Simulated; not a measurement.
```xyz
16
Lattice="0.0002 6.1138 6.1019 6.1021 0.0000 6.1021 6.1019 6.1138 0.0002" Properties=species:S:1:pos:R:3 pbc="T T T"
Ge    -0.0624     0.0552    -0.0624
Ge     3.0510     3.0589     0.0001
Ge     3.1135     0.0552     3.1135
Ge     6.1020     2.9507     3.0512
Ge     0.0001     3.0589     3.0510
Ge     2.9886     6.1690     2.9886
Ge     3.0512     2.9507     6.1020
Ge     6.1646     6.1690     6.1646
Sn     1.5255     1.5187     1.5255
Sn     4.5772     4.5865     1.5263
Ge     4.5766     1.5297     4.5766
Sn     7.6269     4.5865     4.5761
Sn     1.5263     4.5865     4.5772
Sn     4.5766     7.6326     4.5766
Sn     4.5761     4.5865     7.6269
Ge     7.6277     7.6436     7.6277
```

The mixing enthalpy is taken against the end members in the diamond type, relaxed in the same cell and mesh.

The numbers are results of PBE (plane waves to 420 eV, PAW), not measurements. No spin–orbit coupling. Its k-point mesh 4×4×4, Fermi–Dirac width 0.01 eV.

Give the composition and order of this alloy cell, and its volume, bond lengths, mixing enthalpy and gap.

A 16-atom cell of (Ge,Sn) started in the diamond structure, site fractions Ge 0.625, Sn 0.375, short-range order -0.60 in the first shell of the mixed sites (0 is random, a negative value favours unlike neighbours), space group Amm2 at the end, an ordered arrangement that its symmetry holds.
| Quantity | Result |
|---|---|
| volume per atom | 28.45 Å³ |
| Ge–Sn bonds | 2.673 Å on average, from 2.644 to 2.707 (24) |
| Ge–Ge bonds | 2.562 Å on average, from 2.541 to 2.583 (8) |
| mixing enthalpy per site of the mixed sublattice | 43 meV |
| departure of the mean lattice parameter from Vegard's line | +0.2 % |
| PBE gap over the mesh and listed points off it | closed or nearly so |
